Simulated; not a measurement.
# A computed series for PtSe2: pressure series

The reference is PtSe2 in the CdI2 type structure (space group P-3m1, No. 164; a = 3.7724 Å, c = 4.8183 Å; layered).

Cell and atoms are relaxed at each pressure.

The values are results of PBE-D3(BJ), no SOC, not measurements.

Notes on the quantities. enthalpy: H = E + PV relative to the base's energy.

| change | c/a ratio | enthalpy | volume per atom |
|---|---|---|---|
| base | 1.277 | – | 19.79 Å³ |
| pressure −2 GPa | 1.328 | -0.25 eV/atom | 20.74 Å³ |
| pressure −1 GPa | 1.297 | -0.12 eV/atom | 20.19 Å³ |
| pressure 3 GPa | 1.243 | +0.36 eV/atom | 18.98 Å³ |
| pressure 7 GPa | 1.217 | +0.83 eV/atom | 18.24 Å³ |
| pressure 15 GPa | 1.184 | +1.71 eV/atom | 17.18 Å³ |
| pressure 30 GPa | 1.149 | +3.25 eV/atom | 15.89 Å³ |
| pressure 50 GPa | 1.119 | +5.16 eV/atom | 14.76 Å³ |
| pressure 75 GPa | 1.085 | +7.38 eV/atom | 13.76 Å³ |
| pressure 100 GPa | 1.040 | +9.47 eV/atom | 13.01 Å³ |

From pressure 75 GPa on, the axis ratios lie over 15 % from the base's, so the cell there is far from its starting form. Load acts through the strain it causes; cell and atoms are relaxed under it. No phonon test of stability was made. No other phases were tried under pressure. All final runs are without spin polarisation.
